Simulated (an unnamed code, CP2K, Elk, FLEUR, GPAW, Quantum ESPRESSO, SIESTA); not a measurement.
Code comparison for La2O3 (P-3m1, 5 atoms in the cell)

Self-consistent single point, at a second geometry (lattice scaled by 0.98). First geometry:

```
La2O3
1.0
    1.92666    -3.33707     0.00000
    1.92666     3.33707     0.00000
    0.00000     0.00000     5.99514
La O
2 3
Direct
  0.33333   0.66667   0.24700
  0.66667   0.33333   0.75300
  0.00000   0.00000   0.00000
  0.33333   0.66667   0.64700
  0.66667   0.33333   0.35300
```

Shared settings, as the unnamed code writes them: kpoints.mp_grid.grid = 7 7 4; scf.occupations.method = fermi_dirac; scf.occupations.width = 0.02 eV. Potentials and cutoffs stand in the table.

```tsv
code	model	ΔF from the first geometry (meV/atom)	largest force (eV/Å)	gap on the mesh (eV)	cutoff
Elk	PBE, all-electron FP-LAPW, Elk's shipped species files, default APW+lo basis	113.2	–	4.024	default
Quantum ESPRESSO	PBE, GBRV 1.5 ultrasoft (PBE) pseudopotentials	99.6	1.239	3.925	40 Ry
FLEUR	PBE, all-electron FLAPW (FLEUR), scalar-relativistic valence	101.4	1.276	3.938	Kmax 4.1 1/bohr
CP2K	PBE, GPW, DZVP-MOLOPT-SR-GTH basis, GTH-PBE potentials (GTH_POTENTIALS)	109.9	1.289	3.898	grid 500 Ry
SIESTA	GGA PBE, numerical atomic orbitals DZP, PseudoDojo PBE standard norm-conserving potentials (rewritten from UPF to PSML)	123.3	1.565	3.858	grid 300 Ry
GPAW	PBE, GPAW PAW datasets PBE (gpaw-data 1.0.1)	100.0	1.250	3.906	900 eV
unnamed code	PBE, default PAW files	96.4	1.211	3.899	420 eV
```

For the unnamed code (by 0.4 GPa) the energy change implies a higher mean pressure, against the two pressures, than for the other programs: a sign of finite-basis (Pulay) stress.

Size of the force on each atom (eV/Å): Sizes of forces hide their directions.

```json
[
 {"code": "Quantum ESPRESSO", "La1": "1.239", "La2": "1.239", "O3": "0.000", "O4": "0.237", "O5": "0.237"},
 {"code": "FLEUR", "La1": "1.276", "La2": "1.276", "O3": "0.000", "O4": "0.216", "O5": "0.216"},
 {"code": "CP2K", "La1": "1.289", "La2": "1.289", "O3": "0.000", "O4": "0.144", "O5": "0.144"},
 {"code": "SIESTA", "La1": "1.565", "La2": "1.565", "O3": "0.000", "O4": "0.432", "O5": "0.432"},
 {"code": "GPAW", "La1": "1.250", "La2": "1.250", "O3": "0.000", "O4": "0.239", "O5": "0.239"},
 {"code": "unnamed code", "La1": "1.211", "La2": "1.211", "O3": "0.000", "O4": "0.232", "O5": "0.232"}
]
```

A dash marks a value that a program does not give, or that is left out as unsure.

Gaps are read on the mesh.

The spread over the programs that give each value: ΔF from the first geometry within 26.9 meV/atom; largest force within 0.354 eV/Å; gap on the mesh within 0.166 eV.

CP2K and SIESTA use small atom-centred bases, whose incompleteness enters pressures, forces and empty levels differently from a plane-wave cutoff. Elk and FLEUR treat all electrons, but the usual bases taken here (sphere radii, linearisation, local orbitals, empty states) were not tested for convergence, so the values are no reference for the others. In the pressure, CP2K (by 2.71) and SIESTA (by 5.84) lie more than 1 GPa from the median of the plane-wave programs. In the force vectors, CP2K (by 0.093) and SIESTA (by 0.325) lie more than 0.08 eV/Å from the median of the plane-wave programs.

The starting cell has typed, rounded lattice constants, without a prior relaxation at this level. Its lattice was rescaled by a random factor within 2.5 % of one. For this run, on top of that: lattice scaled by 0.98.

Keys are those of the unnamed code.
